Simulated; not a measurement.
```xyz
20
Lattice="4.0496 0.0000 0.0000 -2.0248 3.5070 0.0000 0.0000 0.0000 32.1423" Properties=species:S:1:pos:R:3 pbc="T T T"
Al     0.0000     2.3380    -0.0429
P      0.0000     2.3380     2.3558
Al     2.0248     1.1690     3.0891
P      2.0248     1.1690     5.4877
Al     0.0000     2.3380     6.2211
P      0.0000     2.3380     8.6195
Al     2.0248     1.1690     9.3531
P      2.0248     1.1690    11.7515
Al     0.0000     2.3380    12.4853
P      0.0000     2.3380    14.8836
Al     2.0248     1.1690    15.6132
P      2.0248     1.1690    18.0129
Ga     0.0000     2.3380    18.7630
As     0.0000     2.3380    21.2620
Ga     2.0248     1.1690    22.1002
As     2.0248     1.1690    24.5972
Ga     0.0000     2.3380    25.4366
As     0.0000     2.3380    27.9334
Ga     2.0248     1.1690    28.7744
As     2.0248     1.1690    31.2698
```

Values marked by level come from PBE (plane waves to 420 eV, PAW); HSE06 (plane waves to 420 eV, PAW). Geometries and values that name no level are of the first. Spin–orbit coupling is left out; PBE gaps are too small against experiment. Its k-point mesh 9×9×1, Fermi–Dirac width 0.01 eV. HSE06 ran on meshes of its own (6×6×3); its edges and gaps are taken over the mesh and over extra points off it, mostly where PBE has its edges.

Problem. This cell holds two materials in layers. Name them, and give its gap and band alignment.

Solution. A (0001) superlattice of 6 layers of AlP and 4 of GaAs (both in the wurtzite type), in-plane lattice that of GaAs; the cell holds Al6P6Ga4As4 (AlP and GaAs held in this type, which need not be the stable form). Offsets are the edge of GaAs less that of AlP.
```
Quantity                                                                               Result
----------------------------------------------------------------------  ---------------------
strain of bulk AlP held on this lattice, in plane and along the normal  +4.16 %, then -1.87 %
PBE gap of the superlattice over the mesh and listed points off it                    0.70 eV
valence offset, GaAs less AlP (PBE)                                                  +0.68 eV
valence offset, GaAs less AlP (HSE06 edges on the PBE line-up)                       +0.76 eV
conduction offset, GaAs less AlP (HSE06 edges on the PBE line-up)                    -0.40 eV
alignment (HSE06 edges on the PBE line-up)                                type I (straddling)
```
